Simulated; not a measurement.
The parent structure is InSe in the beta-GaS type structure (space group P6_3/mmc, No. 194; a = 3.9529 Å, c = 16.3090 Å; layered, stacked along the Cartesian z axis).

Perturbation: full substitution In → Ga, then cell and atoms are relaxed.

Levels (PAW, earlier PAW set): PBEsol-D3(BJ) (420 eV, scalar-relativistic without spin-orbit coupling); r2SCAN (500 eV, spin-orbit coupling left out); HSE06 (420 eV, no SOC); PBEsol+SOC (420 eV, with spin-orbit coupling).

One geometry, relaxed with PBEsol-D3(BJ), under each level:

The valence-band top lists the three highest levels at Γ (Kramers pairs under SOC), from the VBM.

```tsv
level	band gap	lowest conduction level above the VBM at special points	valence-band top at Γ	hole mass
PBEsol-D3(BJ)	0.82 eV	M 0.82 eV; Γ 0.93 eV; K 1.02 eV; L 1.19 eV	0.00, -1.24, -1.24 eV	0.074 mₑ along c, 1.5 mₑ across (at Γ)
r2SCAN	1.25 eV	M 1.25 eV; Γ 1.57 eV; K 1.34 eV; L 1.59 eV	–	–
HSE06	…	…	–	–
PBEsol+SOC	0.79 eV	M 0.79 eV; Γ 0.91 eV; K 0.99 eV; L 1.16 eV	0.00, -1.12, -1.26 eV	0.074 mₑ along c, 1.1 mₑ across (at Γ)
```

Q: Give the withheld HSE06 results.

A: 
- HSE06, band gap: 1.68 eV
- HSE06, lowest conduction level above the VBM at special points: M 1.68 eV; Γ 1.94 eV; K 1.69 eV

Single points use the geometry relaxed with PBEsol-D3(BJ). HSE06 was sampled on its mesh, a few special points and the semilocal edge points, so its gap is an upper bound. The spin-orbit shifts are approximate. Masses are band curvatures over ±0.01 Å⁻¹ around the edge. Whether these cells are dynamically stable was not tested.
